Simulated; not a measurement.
Starting geometry of a relaxation of a model of amorphous silicon (Si₇₂), as a machine-learned potential (CHGNet) and a short ab initio anneal left it, thermal displacements included (the thermostat lags, so the frame can be far hotter than the set 300 K). It is a model cell: composition and starting density were chosen by hand, and all elements were melted together.

```
Si
1.0
   11.28568     0.00000     0.00000
    0.00000    11.28568     0.00000
    0.00000     0.00000    11.28568
Si
72
Cartesian
  8.59734  11.20984   3.86944
  5.83142   1.80536   9.73271
  1.66956   3.11796   6.87801
  0.59567   7.89117   9.36727
  6.37038   4.24026  10.20576
  6.84465  11.08991   9.93431
  9.70366   7.08971   3.03125
  6.07589   2.04932   1.80325
  2.03552   9.17997   1.11626
  0.83384   3.81257  10.14024
  5.99175   9.40514   2.10953
 11.06710   8.73164   7.18901
  8.72122   3.09774   7.38975
  4.37366   2.07479   0.22392
  7.43502   3.81975   1.23905
  1.09590   3.45434   4.48132
  3.83760   3.59608   7.41509
  7.09307   4.58573   5.81723
  8.86252  10.28335   0.33823
 11.21747   1.54324   0.89486
  4.35548   5.97623  10.09655
  3.07860  10.24941   4.70711
  5.00254   3.83523   5.20671
  4.44390   0.92765   7.87622
  3.86463   7.90232   4.78514
  3.66962   5.78205   5.54687
  9.50601   6.83789  10.08856
  2.20297   2.43982   2.72571
  0.60124   0.97611   5.23950
  2.62812   6.58762   8.50397
  8.30869   5.03952   9.06355
  7.48392   6.35457   7.22179
  7.42343   5.98431   2.24347
 10.02890  10.54503   7.75194
  6.84932   7.58074   0.84923
  2.61364   7.13790   2.44682
  9.77336   3.14962   1.82601
  4.40038   7.74218   0.51767
  1.46975   1.32346   9.88009
  7.50770   6.64057   4.47922
  7.39248  11.20758   1.86117
  2.39089   4.77984   1.80780
 10.33684   2.19947   9.75829
  9.75391   3.57373   4.28950
  3.26245  10.28008   8.54101
  3.20791   4.11869  11.00443
 10.00892   9.37377   3.70411
 10.32810  11.14292  10.02500
 10.39660   1.43174   7.11807
 10.18249   4.90715   6.78354
  5.18382   9.33998  10.09621
  3.76143  10.42423   2.31565
  6.77260  10.44857   5.49223
  0.84400   4.89796   8.25434
  2.41453   0.87520   0.81618
  9.37570   7.02698   6.14344
  0.48089   9.91574   5.29750
  1.39655  10.01677  10.17298
  6.02270   8.46814   4.28316
 10.73263   0.67244   3.13109
 10.74835   5.58713   4.62445
 11.04043   9.63673   1.49486
  1.61291   6.12982   4.48999
  7.63630  10.21901   7.83016
  4.74423   0.39908   5.57949
  1.86532   0.96460   7.25776
  0.12755   4.80884   0.89289
  6.36575   8.25467   8.16872
 10.49169   6.93348   0.82957
  3.95583   8.29563   7.37076
  7.90369   8.45875  10.30865
  4.55323   2.02670   3.69039
```

Level of theory: PBE, scalar-relativistic without spin-orbit coupling (plane waves to 420 eV, PAW). Sampling: one k-point at (1/4, 1/4, 1/4); Fermi-Dirac width 0.05 eV; no spin polarisation. One k-point is coarse where levels lie close to the Fermi energy, as here: forces can move by some tenths of an eV/Å on a denser mesh. The cell is held.

Cut-offs for bonds: Si-Si 2.72 Å.

What does the relaxation do?

The energy falls by 169 meV/atom in 24 steps, and the largest force component goes from 2.64 to 0.018 eV/Å. The run converged. Stress components of up to 2.2 GPa stay. Mean coordination at one set of cut-offs (metal atoms count anions alone where O, N, F or Cl are present): Si 4.03 to 4.08. A later run seeded with moments lost them.

Which 6 atoms move most, and how (Å, apart from the cell's own change and a common shift)?


| atom | dx | dy | dz |
|---|---|---|---|
| Si13 | 0.54 | 0.53 | -1.73 |
| Si63 | 0.69 | -0.08 | -1.19 |
| Si9 | -0.92 | -0.55 | -0.45 |
| Si48 | -0.71 | 0.74 | -0.23 |
| Si39 | -0.84 | -0.60 | 0.20 |
| Si66 | -0.05 | 0.53 | 0.91 |
